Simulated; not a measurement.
Some atoms of an NVE trajectory of Pd (fcc), cell Pd32, begun in the crystal structure, held near 4 GPa [in the run: it stayed crystalline; mean temperature 296 K (target 300 K); density 11.64 g/cm³, volume +3 % from the start crystal's]; time step 4.0 fs, velocity Verlet. The numbers are results of PBE (plane waves, PAW), not measurements. On the run's last frame a denser k-mesh moved the forces by 0.024 eV/Å rms, the static pressure by -0.30 GPa and the free energy by -20 meV/atom, which is about how far such values are converged.

| atom | mass (u) | x y z (Å) | v (Å/fs) | F (eV/Å) |
|---|---|---|---|---|
| Pd6 | 106.420 | 0.19974 1.59652 5.75006 | 0.000187 -0.000758 0.001267 | 0.1185 -0.2054 0.3524 |
| Pd9 | 106.420 | 0.14316 3.60785 -0.12039 | 0.000024 -0.004014 -0.001352 | 0.2056 -0.1267 -0.0984 |
| Pd13 | 106.420 | 0.17467 3.62923 3.85479 | -0.000296 0.000685 -0.000915 | -0.0531 0.1779 -0.4651 |
| Pd20 | 106.420 | 6.17653 1.62133 -0.04258 | 0.001321 0.000183 0.000561 | -1.0280 0.3034 -0.8155 |
| Pd22 | 106.420 | 4.08576 1.67616 5.81406 | 0.002796 -0.000021 -0.000579 | 0.4047 -0.2700 0.1226 |
| Pd24 | 106.420 | 6.17746 1.60616 3.78366 | 0.000164 0.000613 -0.000428 | -0.5573 -0.0401 0.2499 |
| Pd27 | 106.420 | 6.13604 3.52661 1.90258 | -0.001744 0.001602 -0.001858 | -0.5313 0.8043 -0.1313 |
| Pd32 | 106.420 | 6.08243 5.54289 3.83204 | 0.001465 0.001535 0.000789 | -0.1037 -0.1729 -0.3219 |

Problem. Give their positions one step later.

Solution. x' = x + vΔt + FΔt²/(2m), with 1 eV/(Å·u) = 0.0096485 Å/fs².
```csv
atom,x' y' z' (Å)
Pd6,0.20057 1.59334 5.75538
Pd9,0.14341 3.59170 -0.12587
Pd13,0.17345 3.63209 3.85079
Pd20,6.18107 1.62228 -0.04092
Pd22,4.09724 1.67588 5.81183
Pd24,6.17771 1.60858 3.78213
Pd27,6.12867 3.53361 1.89506
Pd32,6.08821 5.54891 3.83496
```
